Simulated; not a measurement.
A set of related cells and their net magnetic moment of the cell.

Cell A: a layer of BN (P6₃/mmc), 72 atoms, hexagonal cell of 15.03 Å (195.8 Å²), symmetry P3m1 within 0.02 Å, 1.9 Å thick under 15 Å of vacuum, in-plane vectors held at the crystal's; planes from bottom to top: B35N36 | Ti; B missing from the crystal's sites; added, foreign or displaced atoms, above the top plane: TiN3 bound through N to 2 B at 1.44 Å; spin-polarised, k-point mesh 2×2×1.
```
CELL_PARAMETERS angstrom
     15.03475     0.00000     0.00000
     -7.51737    13.02047     0.00000
      0.00000     0.00000    17.03370
ATOMIC_POSITIONS crystal
  B  0.05484 0.11029 0.46607
  N  0.11125 0.05559 0.46781
  B  0.05470 0.27735 0.46870
  N  0.10928 0.22061 0.47312
  B  0.05484 0.44455 0.46607
  N  0.10928 0.38867 0.47312
  B  0.05570 0.61119 0.46358
  N  0.11125 0.55566 0.46781
  B  0.05556 0.77778 0.46260
  N  0.11110 0.72223 0.46315
  B  0.05570 0.94451 0.46358
  N  0.11110 0.88887 0.46315
  B  0.22236 0.11138 0.47427
  N  0.27768 0.05559 0.46781
  B  0.21771 0.27461 0.49149
  N  0.27755 0.22177 0.48841
  B  0.21771 0.44310 0.49149
  N  0.26278 0.38139 0.51209
  B  0.22236 0.61098 0.47427
  N  0.27755 0.55578 0.48841
  B  0.22215 0.77764 0.46358
  N  0.27768 0.72209 0.46781
  B  0.22215 0.94451 0.46358
  N  0.27765 0.88882 0.46129
  B  0.38879 0.11029 0.46607
  N  0.44436 0.05529 0.45915
  B  0.39023 0.27461 0.49149
  N  0.44467 0.22061 0.47312
  N  0.45194 0.38139 0.51209
  B  0.39023 0.61563 0.49149
  N  0.45194 0.57055 0.51209
  B  0.38879 0.77850 0.46607
  N  0.44467 0.72406 0.47312
  B  0.38871 0.94435 0.45935
  N  0.44436 0.88907 0.45915
  B  0.55550 0.11102 0.45729
  N  0.61108 0.05554 0.45459
  B  0.55599 0.27735 0.46870
  N  0.61119 0.22214 0.45943
  B  0.55873 0.44310 0.49149
  N  0.61272 0.38867 0.47312
  B  0.55873 0.61563 0.49149
  N  0.61157 0.55578 0.48841
  B  0.55599 0.77864 0.46870
  N  0.61272 0.72406 0.47312
  B  0.55550 0.94448 0.45729
  N  0.61119 0.88904 0.45943
  B  0.72222 0.11111 0.45422
  N  0.77779 0.05554 0.45459
  B  0.72232 0.27783 0.45729
  N  0.77779 0.22225 0.45459
  B  0.72304 0.44455 0.46607
  N  0.77805 0.38897 0.45915
  B  0.72196 0.61098 0.47427
  N  0.77774 0.55566 0.46781
  B  0.72304 0.77850 0.46607
  N  0.77774 0.72209 0.46781
  B  0.72232 0.94448 0.45729
  N  0.77805 0.88907 0.45915
  B  0.88885 0.11102 0.45729
  N  0.94426 0.05529 0.45915
  B  0.88885 0.27783 0.45729
  N  0.94429 0.22214 0.45943
  B  0.88898 0.44462 0.45935
  N  0.94426 0.38897 0.45915
  B  0.88883 0.61119 0.46358
  N  0.94451 0.55569 0.46129
  B  0.88883 0.77764 0.46358
  N  0.94446 0.72223 0.46315
  B  0.88898 0.94435 0.45935
  N  0.94451 0.88882 0.46129
  Ti 0.38889 0.44444 0.56426
```

Cell B: a layer of BN (P6₃/mmc), 72 atoms, hexagonal cell of 15.03 Å (195.8 Å²), symmetry P3m1 within 0.02 Å, 1.7 Å thick under 15 Å of vacuum, in-plane vectors held at the crystal's; planes from bottom to top: B35N36 | Cu, its two faces unlike (dipole correction applied); B missing from the crystal's sites; added, foreign or displaced atoms, above the top plane: CuN3 bound through N to 2 B at 1.43 Å; spin-polarised, k-point mesh 2×2×1.
```yaml
crystal:
  lattice:
    - [15.03475, 0.00000, 0.00000]
    - [-7.51737, 13.02047, 0.00000]
    - [0.00000, 0.00000, 16.86141]
  atoms:
    - { symbol: B, position: [0.05475, 0.11048, 0.47129] }
    - { symbol: N, position: [0.11108, 0.05573, 0.47254] }
    - { symbol: B, position: [0.05450, 0.27745, 0.47411] }
    - { symbol: N, position: [0.10909, 0.22081, 0.47862] }
    - { symbol: B, position: [0.05475, 0.44468, 0.47109] }
    - { symbol: N, position: [0.10910, 0.38869, 0.47849] }
    - { symbol: B, position: [0.05553, 0.61129, 0.46800] }
    - { symbol: N, position: [0.11108, 0.55576, 0.47228] }
    - { symbol: B, position: [0.05538, 0.77790, 0.46690] }
    - { symbol: N, position: [0.11093, 0.72234, 0.46744] }
    - { symbol: B, position: [0.05553, 0.94466, 0.46819] }
    - { symbol: N, position: [0.11093, 0.88900, 0.46756] }
    - { symbol: B, position: [0.22227, 0.11166, 0.47861] }
    - { symbol: N, position: [0.27752, 0.05572, 0.47253] }
    - { symbol: B, position: [0.21823, 0.27498, 0.49635] }
    - { symbol: N, position: [0.27743, 0.22199, 0.49214] }
    - { symbol: B, position: [0.21823, 0.44368, 0.49623] }
    - { symbol: N, position: [0.26027, 0.38037, 0.51860] }
    - { symbol: B, position: [0.22227, 0.61102, 0.47835] }
    - { symbol: N, position: [0.27743, 0.55586, 0.49192] }
    - { symbol: B, position: [0.22199, 0.77774, 0.46804] }
    - { symbol: N, position: [0.27751, 0.72220, 0.47228] }
    - { symbol: B, position: [0.22199, 0.94465, 0.46817] }
    - { symbol: N, position: [0.27749, 0.88895, 0.46601] }
    - { symbol: B, position: [0.38860, 0.11047, 0.47125] }
    - { symbol: N, position: [0.44422, 0.05545, 0.46417] }
    - { symbol: B, position: [0.38962, 0.27496, 0.49637] }
    - { symbol: N, position: [0.44459, 0.22081, 0.47861] }
    - { symbol: N, position: [0.45297, 0.38034, 0.51867] }
    - { symbol: B, position: [0.38961, 0.61507, 0.49617] }
    - { symbol: N, position: [0.45295, 0.57306, 0.51852] }
    - { symbol: B, position: [0.38860, 0.77853, 0.47103] }
    - { symbol: N, position: [0.44459, 0.72418, 0.47838] }
    - { symbol: B, position: [0.38854, 0.94448, 0.46422] }
    - { symbol: N, position: [0.44422, 0.88918, 0.46405] }
    - { symbol: B, position: [0.55532, 0.11114, 0.46215] }
    - { symbol: N, position: [0.61091, 0.05566, 0.45932] }
    - { symbol: B, position: [0.55582, 0.27745, 0.47408] }
    - { symbol: N, position: [0.61102, 0.22226, 0.46432] }
    - { symbol: B, position: [0.55831, 0.44366, 0.49625] }
    - { symbol: N, position: [0.61246, 0.38869, 0.47850] }
    - { symbol: B, position: [0.55830, 0.61505, 0.49617] }
    - { symbol: N, position: [0.61128, 0.55584, 0.49193] }
    - { symbol: B, position: [0.55582, 0.77878, 0.47394] }
    - { symbol: N, position: [0.61245, 0.72418, 0.47841] }
    - { symbol: B, position: [0.55532, 0.94459, 0.46208] }
    - { symbol: N, position: [0.61102, 0.88917, 0.46424] }
    - { symbol: B, position: [0.72205, 0.11123, 0.45895] }
    - { symbol: N, position: [0.77762, 0.05566, 0.45939] }
    - { symbol: B, position: [0.72213, 0.27795, 0.46211] }
    - { symbol: N, position: [0.77762, 0.22236, 0.45935] }
    - { symbol: B, position: [0.72279, 0.44467, 0.47107] }
    - { symbol: N, position: [0.77782, 0.38905, 0.46405] }
    - { symbol: B, position: [0.72160, 0.61100, 0.47837] }
    - { symbol: N, position: [0.77754, 0.55576, 0.47228] }
    - { symbol: B, position: [0.72279, 0.77853, 0.47108] }
    - { symbol: N, position: [0.77754, 0.72219, 0.47232] }
    - { symbol: B, position: [0.72214, 0.94459, 0.46213] }
    - { symbol: N, position: [0.77783, 0.88918, 0.46412] }
    - { symbol: B, position: [0.88869, 0.11114, 0.46223] }
    - { symbol: N, position: [0.94410, 0.05545, 0.46425] }
    - { symbol: B, position: [0.88869, 0.27795, 0.46215] }
    - { symbol: N, position: [0.94411, 0.22226, 0.46439] }
    - { symbol: B, position: [0.88880, 0.44473, 0.46414] }
    - { symbol: N, position: [0.94410, 0.38905, 0.46408] }
    - { symbol: B, position: [0.88862, 0.61129, 0.46799] }
    - { symbol: N, position: [0.94432, 0.55579, 0.46589] }
    - { symbol: B, position: [0.88862, 0.77774, 0.46805] }
    - { symbol: N, position: [0.94427, 0.72234, 0.46742] }
    - { symbol: B, position: [0.88880, 0.94448, 0.46428] }
    - { symbol: N, position: [0.94433, 0.88895, 0.46604] }
    - { symbol: Cu, position: [0.38874, 0.44462, 0.56180] }
```

Cell C: a layer of BN (P6₃/mmc), 72 atoms, hexagonal cell of 15.03 Å (195.8 Å²), symmetry P3m1 within 0.02 Å, 2.3 Å thick under 15 Å of vacuum, in-plane vectors held at the crystal's; planes from bottom to top: B35N36 | Ag, its two faces unlike (dipole correction applied); B missing from the crystal's sites; added, foreign or displaced atoms, above the top plane: AgN3 bound through N to 2 B at 1.42 Å; spin-polarised, k-point mesh 2×2×1.
```xyz
72
Lattice="15.0347 0.0000 0.0000 -7.5174 13.0205 0.0000 0.0000 0.0000 17.3783" Properties=species:S:1:pos:R:3 pbc="T T T"
B     -0.0064     1.4394     7.9501
N      1.2510     0.7247     7.9826
B     -1.2641     3.6140     7.9864
N     -0.0175     2.8772     8.0681
B     -2.5179     5.7905     7.9415
N     -1.2789     5.0621     8.0636
B     -3.7608     7.9594     7.8992
N     -2.5085     7.2368     7.9723
B     -5.0150    10.1285     7.8836
N     -3.7622     9.4055     7.8941
B     -6.2663    12.2993     7.9061
N     -5.0149    11.5749     7.8968
B      2.5024     1.4521     8.0894
N      3.7535     0.7250     7.9787
B      1.2180     3.5819     8.3858
N      2.5026     2.8861     8.3282
B     -0.0508     5.7800     8.3804
N      1.0406     4.9455     8.7588
B     -1.2530     7.9566     8.0792
N     -0.0113     7.2401     8.3190
B     -2.5091    10.1270     7.8995
N     -1.2572     9.4039     7.9692
B     -3.7636    12.2998     7.9035
N     -2.5104    11.5750     7.8616
B      5.0107     1.4402     7.9432
N      6.2608     0.7229     7.8152
B      3.7873     3.5819     8.3878
N      5.0216     2.8772     8.0639
N      3.9688     4.9430     8.7694
B      1.2333     8.0046     8.3788
N      2.5021     7.4806     8.7606
B     -0.0092    10.1349     7.9350
N      1.2408     9.4258     8.0552
B     -1.2583    12.2979     7.8198
N     -0.0055    11.5763     7.8100
B      7.5126     1.4480     7.7722
N      8.7658     0.7243     7.7202
B      6.2679     3.6142     7.9798
N      7.5137     2.8947     7.8091
B      5.0561     5.7794     8.3824
N      6.2829     5.0618     8.0589
B      3.7713     8.0042     8.3788
N      5.0155     7.2391     8.3174
B      2.5025    10.1364     7.9749
N      3.7636     9.4256     8.0565
B      1.2486    12.2978     7.7696
N      2.5023    11.5752     7.8066
B     10.0195     1.4481     7.7163
N     11.2730     0.7242     7.7288
B      8.7663     3.6194     7.7731
N     10.0193     2.8956     7.7250
B      7.5219     5.7901     7.9359
N      8.7683     5.0660     7.8128
B      6.2576     7.9561     8.0769
N      7.5127     7.2363     7.9668
B      5.0143    10.1346     7.9390
N      6.2619     9.4034     7.9709
B      3.7563    12.2977     7.7756
N      5.0100    11.5761     7.8178
B     12.5263     1.4472     7.7831
N     13.7780     0.7222     7.8259
B     11.2723     3.6192     7.7788
N     12.5248     2.8944     7.8189
B     10.0194     5.7905     7.8200
N     11.2704     5.0661     7.8174
B      8.7651     7.9591     7.8950
N     10.0197     7.2364     7.8578
B      7.5140    10.1264     7.8992
N      8.7673     9.4052     7.8902
B      6.2631    12.2970     7.8274
N      7.5153    11.5744     7.8648
Ag     2.5009     5.7919     9.9743
```

Cell D: a layer of BN (P6₃/mmc), 72 atoms, hexagonal cell of 15.03 Å (195.8 Å²), symmetry P3m1 within 0.02 Å, 2.2 Å thick under 15 Å of vacuum, in-plane vectors held at the crystal's; planes from bottom to top: B35N36 | Au, its two faces unlike (dipole correction applied); B missing from the crystal's sites; added, foreign or displaced atoms, above the top plane: AuN3 bound through N to 2 B at 1.43 Å; spin-polarised, k-point mesh 2×2×1.
```
CELL_PARAMETERS angstrom
     15.03475     0.00000     0.00000
     -7.51737    13.02047     0.00000
      0.00000     0.00000    17.29212
ATOMIC_POSITIONS crystal
  B  0.05477 0.11046 0.45907
  N  0.11111 0.05574 0.46159
  B  0.05461 0.27751 0.46131
  N  0.10915 0.22078 0.46657
  B  0.05479 0.44472 0.45868
  N  0.10916 0.38880 0.46631
  B  0.05554 0.61129 0.45648
  N  0.11112 0.55579 0.46110
  B  0.05536 0.77788 0.45568
  N  0.11093 0.72235 0.45626
  B  0.05554 0.94466 0.45684
  N  0.11092 0.88898 0.45644
  B  0.22225 0.11161 0.46871
  N  0.27749 0.05574 0.46136
  B  0.21723 0.27403 0.48782
  N  0.27730 0.22163 0.48439
  B  0.21726 0.44362 0.48753
  N  0.25589 0.37820 0.51131
  B  0.22225 0.61104 0.46821
  N  0.27729 0.55609 0.48391
  B  0.22198 0.77772 0.45646
  N  0.27750 0.72215 0.46091
  B  0.22197 0.94467 0.45667
  N  0.27747 0.88895 0.45381
  B  0.38855 0.11050 0.45868
  N  0.44411 0.05548 0.45042
  B  0.38980 0.27401 0.48800
  N  0.44448 0.22077 0.46628
  N  0.45548 0.37790 0.51220
  B  0.38977 0.61617 0.48760
  N  0.45541 0.57799 0.51195
  B  0.38856 0.77847 0.45828
  N  0.44448 0.72409 0.46587
  B  0.38850 0.94447 0.45089
  N  0.44411 0.88905 0.45018
  B  0.55524 0.11120 0.44770
  N  0.61081 0.05562 0.44439
  B  0.55575 0.27752 0.46095
  N  0.61089 0.22236 0.45003
  B  0.55928 0.44354 0.48780
  N  0.61246 0.38877 0.46610
  B  0.55927 0.61615 0.48769
  N  0.61159 0.55600 0.48394
  B  0.55575 0.77863 0.46072
  N  0.61247 0.72410 0.46600
  B  0.55525 0.94447 0.44757
  N  0.61089 0.88894 0.44990
  B  0.72203 0.11122 0.44410
  N  0.77764 0.05561 0.44478
  B  0.72207 0.27802 0.44778
  N  0.77763 0.22243 0.44468
  B  0.72275 0.44471 0.45838
  N  0.77777 0.38914 0.45037
  B  0.72161 0.61100 0.46810
  N  0.77747 0.55576 0.46081
  B  0.72278 0.77846 0.45851
  N  0.77749 0.72212 0.46098
  B  0.72208 0.94446 0.44786
  N  0.77778 0.88905 0.45059
  B  0.88877 0.11116 0.44825
  N  0.94420 0.05546 0.45099
  B  0.88877 0.27800 0.44809
  N  0.94428 0.22234 0.45056
  B  0.88880 0.44476 0.45100
  N  0.94420 0.38914 0.45064
  B  0.88857 0.61128 0.45630
  N  0.94432 0.55580 0.45372
  B  0.88858 0.77769 0.45649
  N  0.94427 0.72233 0.45613
  B  0.88881 0.94444 0.45133
  N  0.94433 0.88893 0.45406
  Au 0.38873 0.44466 0.57409
```

Plane-wave PAW calculations with the program, its PAW set soft_1, cutoff 420 eV, 500 eV for r2SCAN. The structures are at rest with PBE+D3(BJ), within the held lattices; other levels are single points on them. Neutral cells; Fermi-Dirac smearing of at most 0.05 eV in the solids, energies taken to zero width. The lattices are those relaxed with PBE+D3(BJ), so at other levels the solids can be strained, which adds to the spread. Larger cells are relaxed from a start prepared with the learned potential CHGNet, on a coarser mesh till forces fall under 0.03 eV/Å, which some starts already meet. The structures are the rest points that the relaxations reached, not proven lowest. The runs are scalar-relativistic, without spin-orbit coupling. No Hubbard U is applied. Spin states are those reached from the starting moments, not proven ground states. No correction for cell size. A dispersion term ran beside these levels; it doesn't touch the electrons. Collinear spins.

Values (μB):

```
cell   PBE  r2SCAN
----  ----  ------
A     1.00    1.00
B     2.00    2.00
C     2.00    2.00
D     2.00    2.00
```

With PBE the value is lowest for A and highest for B and C and D. With r2SCAN the value is lowest for A and highest for B and C and D.
